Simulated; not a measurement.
Terminations of the (111) surface of fcc Ag, measured from the surface 'clean 1x1'. Atoms come from or go to: Ag: fcc Ag, Au: fcc Au, Ge: germanium, Mg: hcp Mg, Mn: fcc-type Mn, layered antiferromagnet, Rh: fcc Rh, Si: silicon, Ti: hcp Ti, Zn: hcp Zn, Zr: hcp Zr. ΔE is the energy of forming the row's surface from that one (negative: more stable at these reservoirs); the vacuum level's shift is aligned on the shared bottom. No zero-point or thermal terms. These are constructed structures in small cells; real faces may alloy, dewet or reconstruct in larger ones, and not all known structures of the face are among them. Slabs of about 12 Å, Fermi-Dirac smearing of 0.1 eV. Bottom of the slabs: a bare face, its two planes held. Relaxed from the named starts with such symmetry as they have, on meshes of like density; energies extrapolated to zero smearing; spin only where a row says so; no spin-orbit coupling, no U. Brackets mark spin-polarised runs, whose order is one that fits the cell. A dash marks a value that is undefined for that row (no clear gap, or no work function of a gapped slab) or was not read reliably on its mesh.

Calculation: PBE (plane waves to 420 eV, PAW).

```tsv
surface	atoms added per 1x1	ΔE per 1x1 (eV)	shift of the vacuum level (eV)	work function (eV)
(√3x√3)R30° surface alloy, Si on one Ag site of the top plane	-0.333 Ag, +0.333 Si	(withheld)	0.14	4.56
a layer of Rh in place of the third plane	-1 Ag, +1 Rh	0.58	-0.04	4.35
a layer of Mg in place of the second plane	-1 Ag, +1 Mg	-0.21	-0.02	4.40
a layer of Ti in place of the second plane	-1 Ag, +1 Ti	0.18	-0.61	3.81
a pseudomorphic layer of Ti in the host's stacking	+1 Ti	(withheld)	-0.16	4.25
a pseudomorphic layer of Ge in the other hollow	+1 Ge	0.09	-0.12	4.32
a pseudomorphic layer of Zr in the other hollow	+1 Zr	0.64	-0.06	4.35
(√3x√3)R30° surface alloy, Mn on one Ag site of the top plane [spin, 4.4 μB a cell]	-0.333 Ag, +0.333 Mn	(withheld)	-0.01	4.42
a pseudomorphic layer of Au in the host's stacking	+1 Au	-0.14	0.54	4.94
a pseudomorphic layer of Zn in the other hollow	+1 Zn	0.02	-0.06	4.36
a layer of Mg in place of the third plane	-1 Ag, +1 Mg	(withheld)	0.02	4.48
(√3x√3)R30° surface alloy, Zn on one Ag site of the top plane	-0.333 Ag, +0.333 Zn	-0.03	-0.01	4.42
```

Question: Some entries are withheld; supply them.

Answer: 
- (√3x√3)R30° surface alloy, Si on one Ag site of the top plane, ΔE per 1x1 (eV): 0.16
- a pseudomorphic layer of Ti in the host's stacking, ΔE per 1x1 (eV): 0.81
- (√3x√3)R30° surface alloy, Mn on one Ag site of the top plane [spin, 4.4 μB a cell], ΔE per 1x1 (eV): 0.30
- a layer of Mg in place of the third plane, ΔE per 1x1 (eV): -0.22
